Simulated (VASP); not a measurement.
**MgSe: energy against strain**

MgSe (rock salt, Fm-3m, 20.838 Å³/atom and stress up to 0.03 GPa in the relaxed cell, cube axes along x, y and z) under an equal strain ε along x and y, with z held. PBE in VASP (plane waves, PAW), 480 eV, 10×10×10 Γ-centred mesh, Gaussian smearing 0.05 eV; ions are relaxed, or left where forces stay under 0.02 eV/Å, within the symmetry of each cell.

Here s stands for strain and y for E less E0.

```
strain (%)  E less E0 (meV/atom)
----------  --------------------
-3.00                          ?
-1.50                       4.74
-1.00                       2.09
-0.50                       0.53
0.00                        0.00
0.50                        0.44
1.00                        1.80
1.50                        4.03
```

Taking a parabola for y over the 7 complete rows: Least squares gives y = -0.002 - 0.2000·s + 1.9495·s². Residuals (row less fit): 0.056, -0.058, -0.055, 0.002, 0.055, 0.052, -0.054; standard error 0.067 (degrees of freedom: 4). Twice the quadratic coefficient over the volume, 2 × 1.9495 meV × 10⁴ × 0.1602 / 20.838 Å³, is the elastic constants 2(C11 + C12) = 300 ± 5 GPa (± standard error of the fit, which holds the terms cut off).

Problem. Predict the withheld y at s = -3.00 from the fit, and compare with the calculation.

Solution. y = -0.002 - 0.2000 × (-3.0) + 1.9495 × (-3.0)² = 18.143 meV/atom. The calculation gives 19.80 meV/atom, 1.657 meV/atom above the prediction (8.4 % of the range of y in the table). The row lies outside the fitted rows, so this is an extrapolation. From the scatter of the fitted rows alone, a prediction at this place has a standard error of 0.258 meV/atom, so the miss is 6.4 times that.

A polynomial of degree 3 through the 12 other runs of the series gives 19.74 there, so most of the miss is curvature that the fit leaves out. Rows are the converged runs of the series near zero and its far end, less any whose ions stayed unrelaxed beside relaxed ones; series whose fitted rows scatter by over a few per cent of the range, as at a crossing or softening among them, aren't shown in this form. Most that stay on the fit to the last digits aren't either.
